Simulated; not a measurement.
Worked example: self-consistent single point of VTl₃Se₂S₂ (Fmm2, 8 atoms in the cell) in the unnamed code.

Method: PBEsol, PAW files made with PBE (plane waves; the unnamed code).

```xyz
8
Lattice="0.0000 5.5383 3.9040 5.4964 0.0000 3.9040 5.4964 5.5383 0.0000" Properties=species:S:1:pos:R:3 pbc="T T T"
V      5.4964     5.5383     0.0457
Tl     2.7482     2.7691     0.0422
Tl     8.2447     8.3074     3.9462
Tl     5.4964     5.5383     3.8673
Se     5.4964     9.1982     2.5875
Se     5.4964     1.8784     2.5875
S      7.2639     5.5383     1.2698
S      3.7290     5.5383     1.2698
```

Reference input (self-consistent single point, DFT, LDA (PW92), plane waves, PAW files made with PBE): basis.ecutwfc = 420 eV; kpoints.mp_grid.grid = 3 3 3; hamiltonian.xc = lda; hamiltonian.pseudopotentials = {kind: paw} (the program's default PAW files); scf.occupations.method = fixed. This run's input differs from it in these lines:

Unnamed-code input:
```diff
@@ -19,3 +19,3 @@
 hamiltonian:
-  xc: lda
+  xc: pbesol
   pseudopotentials: { paw: { folder: ./paw }, kind: paw }
```

Output, abridged:

```
SCF iter   1: F=—  HF=-49404.861192 eV  |F-HF|=—  |Δ(HF+E_count)|=         —  Δρ=9.21e-2  dr2=4.46e1  ethr=3.10e-3  ⟨swp⟩=5.0  Hψ=1421  notcnv=0  defer=58
all-band conjugate gradients solve this SCF's bands
preconditioner: auto → Resta (q_TF=auto, 2.346 Å⁻¹)
SCF iter   2: F=—  HF=-49410.659914 eV  |F-HF|=—  |Δ(HF+E_count)|=    5.80e0  Δρ=1.19e-1  dr2=5.32e1  ethr=3.10e-3  ⟨swp⟩=3.8  Hψ=1131  notcnv=0  defer=55
   [... lines left out ...]
SCF iter   9: F=—  HF=-49400.627949 eV  |F-HF|=—  |Δ(HF+E_count)|=   3.26e-3  Δρ=1.09e-4  dr2=4.02e-5  ethr=4.52e-5  ⟨swp⟩=2.1  Hψ=515  notcnv=0  defer=61
SCF iter  10: F=—  HF=-49400.627861 eV  |F-HF|=—  |Δ(HF+E_count)|=   8.77e-5  Δρ=2.07e-4  dr2=1.69e-4  ethr=4.18e-8  ⟨swp⟩=2.6  Hψ=874  notcnv=0  defer=49
SCF iter  11: F=—  HF=-49400.627851 eV  |F-HF|=—  |Δ(HF+E_count)|=   1.01e-5  Δρ=4.36e-5  dr2=7.98e-6  ethr=4.18e-8  ⟨swp⟩=2.0  Hψ=532  notcnv=0  defer=47
SCF iter  12: F=-49400.627851 eV  HF=-49400.627851 eV  |F-HF|=2.97e-9  |Δ(HF+E_count)|=   1.12e-7  Δρ=3.79e-6  dr2=7.61e-8  ethr=1.04e-10  ⟨swp⟩=12.6  Hψ=2754  notcnv=0
SCF 1 converged in 12 iterations: F = -49400.627851 eV  dr2 = 7.61e-8
Free energy (F): -49400.627851 eV
Internal energy: -49400.627851 eV  (E = F + TS)
E sigma→0 (E₀):  -49400.627851 eV
Fermi energy:    5.166601 eV
--- Forces (eV/Å), atoms counted from 1 ---
  atom   1  V     -0.00000000     0.00000000    -0.27202851
  atom   2  Tl    -0.00000000    -0.00000000     0.07106329
  atom   3  Tl    -0.00000000     0.00000000     0.07106329
  atom   4  Tl     0.00000000     0.00000000    -0.02442898
  atom   5  Se    -0.00000000     0.23181431     0.17758495
  atom   6  Se     0.00000000    -0.23181431     0.17758495
  atom   7  S     -0.16476904     0.00000000    -0.10040616
  atom   8  S      0.16476904    -0.00000000    -0.10040616
--- Stress (GPa, compression-positive) ---
       -2.372327       0.000000      -0.000000
        0.000000      -2.742000       0.000000
       -0.000000       0.000000      -2.583163
  P = ⅓ Tr σ = -2.5658 GPa (-25.658 kbar)
  The stress holds the Pulay correction. Without it, at fixed plane waves, as pw.x and ABINIT print it: P = -2.5861 GPa
```

The run converged in 12 iterations. Against the reference run the pressure goes from -4.18 to -2.57 GPa, the largest force goes from 0.468 to 0.292 eV/Å and the gap on the mesh goes from 1.802 to 1.825 eV.

The starting cell comes from a database of computed structures (which also holds hypothetical and non-ambient phases and stackings), without a prior relaxation at this level. Spin-orbit coupling is off. The unnamed code's pressure includes its estimate of the finite-basis (Pulay) stress.
